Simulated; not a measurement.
# NaF: pressure series

Consider NaF in the rock salt structure (space group Fm-3m, No. 225).

```xyz
2
Lattice="0.0000 2.3508 2.3508 2.3508 0.0000 2.3508 2.3508 2.3508 0.0000" Properties=species:S:1:pos:R:3 pbc="T T T"
F      0.0000     0.0000     0.0000
Na     2.3508     2.3508     2.3508
```

Cell and atoms are relaxed at each pressure.

Calculations: PBE (PAW, spin-orbit coupling left out).

```json
[
 {"case": "base", "electron mass": "0.56 mₑ (at Γ)", "volume per atom": "12.99 Å³", "width of the top valence band": "0.53 eV"},
 {"case": "pressure −2 GPa", "electron mass": "0.57 mₑ (at Γ)", "volume per atom": "13.65 Å³", "width of the top valence band": "0.49 eV"},
 {"case": "pressure −1 GPa", "electron mass": "0.57 mₑ (at Γ)", "volume per atom": "13.30 Å³", "width of the top valence band": "0.51 eV"},
 {"case": "pressure 0.9 GPa", "electron mass": "0.56 mₑ (at Γ)", "volume per atom": "12.74 Å³", "width of the top valence band": "0.55 eV"},
 {"case": "pressure 2.1 GPa", "electron mass": "0.56 mₑ (at Γ)", "volume per atom": "12.45 Å³", "width of the top valence band": "0.57 eV"},
 {"case": "pressure 4.5 GPa", "electron mass": "0.56 mₑ (at Γ)", "volume per atom": "11.95 Å³", "width of the top valence band": "0.60 eV"},
 {"case": "pressure 15 GPa", "electron mass": "0.56 mₑ (at Γ)", "volume per atom": "…", "width of the top valence band": "…"},
 {"case": "pressure 22.5 GPa", "electron mass": "0.56 mₑ (at Γ)", "volume per atom": "9.91 Å³", "width of the top valence band": "0.80 eV"},
 {"case": "pressure 30 GPa", "electron mass": "0.56 mₑ (at Γ)", "volume per atom": "9.42 Å³", "width of the top valence band": "0.86 eV"}
]
```

Problem. Some entries are withheld; estimate them.

Solution. 
- pressure 15 GPa, volume per atom: 10.55 Å³
- pressure 15 GPa, width of the top valence band: 0.73 eV

The levels and masses belong to the bands next to the band gap. Load acts through the strain it causes; cell and atoms are relaxed under it. Effective masses come from finite differences of ±0.01 Å⁻¹. Stability against distortions was not tested. No other phases were tried under pressure.
